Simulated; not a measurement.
Substrate model: beta-cristobalite SiO2(100) with geminal silanols, 2x2 cell, lowest Si atoms H-capped and held; cell 10.3 x 10.3 Å; in-plane lattice constant set by hand; about 5 Å thick over its heavy atoms, 20 atoms held. Level of theory: PBE-D3(BJ) (plane waves to 420 eV, PAW). k mesh 1 x 1 x 1. The slab states were run without spin polarisation. A thicker slab, a larger cell or a denser mesh can move such energies by a tenth of an eV or more. No zero-point or entropy terms are included. Relaxed states are local minima reached from one prepared geometry each.

One ZrCl4 a cell is brought to beta-cristobalite SiO2(100) with geminal silanols. Relaxed result near the molecule:

```csv
atom,x (Å),y (Å),z (Å)
H(37),1.503,9.573,7.195
H(47),6.559,9.655,7.272
H(49),6.518,4.368,7.200
O(50),4.063,5.965,6.709
H(51),3.137,5.622,6.486
Zr(a0),4.073,6.640,8.973
Cl(a1),1.993,7.658,8.439
Cl(a2),6.095,7.767,8.441
Cl(a3),4.161,4.290,9.275
Cl(a4),4.056,7.194,11.243
```

Question: What is the adsorption energy against the free ZrCl4 and the slab before, and how much of it is dispersion?

Answer: -1.04 eV (negative: bound); the D3 term gives -0.56 eV of it. Bonds to the surface: O(50)-Zr(a0) 2.36 Å.

The cristobalite slab is an idealised model of a hydroxylated silica surface, not a relaxed bulk phase.
